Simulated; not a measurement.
A 48-atom cell of Fe on the Mo site in monolayer 1H MoS2, charge 0, off equilibrium (a step of a relaxation). These are PBE, PAW (plane waves to 420 eV) values and carry that method's errors. 3×3×1 Γ-centred k-points, spin-polarised from a moment of 2 μB. The relaxation began from host sites, with small random moves.

```
48
Lattice="12.739 0.000 0.000 -6.369 11.032 0.000 0.000 0.000 20.000" Properties=species:S:1:pos:R:3 pbc="T T T"
Fe     0.015     1.743     9.987
S      1.599     0.909    11.502
S      1.597     0.888     8.452
Mo    -1.662     4.585    10.023
S     -0.012     3.661    11.519
S     -0.003     3.597     8.572
Mo    -3.181     7.350    10.011
S     -1.585     6.435    11.568
S     -1.598     6.418     8.453
Mo    -4.732    10.096     9.984
S     -3.157     9.196    11.563
S     -3.147     9.179     8.441
Mo     3.223     1.789    10.005
S      4.814     0.905    11.566
S      4.804     0.904     8.423
Mo     1.608     4.621     9.999
S      3.194     3.652    11.516
S      3.205     3.650     8.472
Mo    -0.020     7.393    10.004
S      1.574     6.466    11.559
S      1.578     6.472     8.445
Mo    -1.557    10.106     9.999
S      0.030     9.215    11.578
S      0.023     9.209     8.416
Mo     6.382     1.840     9.989
S      7.970     0.939    11.568
S      7.968     0.934     8.411
Mo     4.786     4.631     9.995
S      6.359     3.683    11.556
S      6.355     3.686     8.432
Mo     3.183     7.374     9.999
S      4.771     6.453    11.565
S      4.771     6.463     8.429
Mo     1.591    10.148     9.989
S      3.164     9.215    11.563
S      3.166     9.206     8.424
Mo     9.549     1.841     9.985
S     11.192     0.928    11.486
S     11.207     0.946     8.495
Mo     7.928     4.631     9.996
S      9.499     3.664    11.549
S      9.519     3.691     8.447
Mo     6.367     7.356    10.000
S      7.952     6.451    11.573
S      7.962     6.456     8.430
Mo     4.750    10.102     9.990
S      6.394     9.228    11.526
S      6.376     9.205     8.460
```

Which atoms (counted from 1) feel the largest forces, and how much energy is released by the end of this relaxation?


```tsv
atom	Fx	Fy	Fz	size (eV/Å)
S5	0.08	-0.87	-0.04	0.87
Mo13	0.37	0.72	-0.24	0.84
Mo37	-0.68	0.39	0.13	0.80
Mo4	0.41	0.53	-0.16	0.69
Mo19	0.41	-0.48	-0.08	0.64
S6	-0.03	-0.60	-0.20	0.63
```
Relaxation lowers the energy by 0.33 eV.
